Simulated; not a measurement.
ZnInGaO4: biaxial strain −3.73 %, plane normal [001], relaxed out of plane

The parent structure is an ordered model of ZnInGaO$_{4}$ (space group R3m, No. 160), with Ga and Zn in separate layers; in the real crystal they share their sites at random.

```
CELL_PARAMETERS angstrom
      1.65535     0.95571     8.58736
     -1.65535     0.95571     8.58736
      0.00000    -1.91143     8.58736
ATOMIC_POSITIONS crystal
  In 0.99693 0.99693 0.99693
  Ga 0.21290 0.21290 0.21290
  Zn 0.78126 0.78126 0.78126
  O  0.13651 0.13651 0.13651
  O  0.87897 0.87897 0.87897
  O  0.28863 0.28863 0.28863
  O  0.70480 0.70480 0.70480
```

Cartesian axes are those of the cell as printed.

Perturbation: biaxial strain −3.73 %, plane normal [001], relaxed out of plane (Cartesian); in-plane vectors clamped, the third vector and the atoms free.

Calculations: r2SCAN/PAW, no SOC. Γ-centred 12×12×12 mesh, Fermi–Dirac width 0.05 eV.

- Volume per atom: 11.17 Å³ (base 11.64 Å³)
- Shortest interatomic distance: 1.840 Å (base 1.911 Å)
- Energy relative to the base (free energy F): +33 meV/atom
- Pressure (mean of the normal stresses, compression positive): 88.0 kbar (base 0.0 kbar)
- Band gap: 1.79 eV (base 1.77 eV)
- Gap character: direct at Γ (base direct at Γ)
- Width of the top valence band: 1.00 eV (base 0.55 eV)
- Electron mass: 0.22 mₑ out of plane, 0.24 mₑ in plane (at Γ) (base 0.22 mₑ (at Γ))
- Valence-band top at Γ (three highest levels, from the VBM): 0.00, 0.00, -0.74 eV (base 0.00, 0.00, -0.60 eV)
- Out-of-plane strain: +3.47 %
- Ratio −ε⊥/ε∥: 0.93

Final structure (turned so that z lies along the plane normal):

```yaml
crystal:
  lattice:
    - [3.18720, 0.00000, 0.00000]
    - [1.59360, 2.76020, 0.00000]
    - [1.59360, -0.92007, 8.88529]
  atoms:
    - { symbol: In, position: [0.00679, 0.99661, 0.98982] }
    - { symbol: Ga, position: [0.57446, 0.21277, 0.63831] }
    - { symbol: Zn, position: [0.44161, 0.77920, 0.33759] }
    - { symbol: O, position: [0.72407, 0.13796, 0.41389] }
    - { symbol: O, position: [0.24027, 0.87987, 0.63960] }
    - { symbol: O, position: [0.42443, 0.28779, 0.86336] }
    - { symbol: O, position: [0.58838, 0.70581, 0.11743] }
```

Masses are band curvatures over ±0.01 Å⁻¹ around the edge. No phonon test of stability was made.
